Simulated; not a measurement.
Base system: KF in the rock salt structure (space group Fm-3m, No. 225; a = 5.421 Å). Axes: x, y, z lie along the cube axes.

All numbers come from DFT with PBE, PAW potentials and a 420 eV plane-wave cutoff, without spin-orbit coupling.

One thing is altered: uniaxial strain ε_zz = +3.00 %, all other strain components held at zero; the atoms relax in the strained cell.

### Question
Predict the stress tensor and what it implies for the stiffness.

### Answer
Stress of the strained cell less that of the base (GPa, compression positive):
```
  -0.39    0.00    0.00
   0.00   -0.39    0.00
   0.00    0.00   -1.43
```

Then −Δσ_ii/ε with ε = 0.0300 gives secant stiffness values (nonlinear terms included at this strain): C33 ≈ 48 GPa, C13 ≈ 13 GPa and C23 ≈ 13 GPa.

Stability against distortions was not tested.
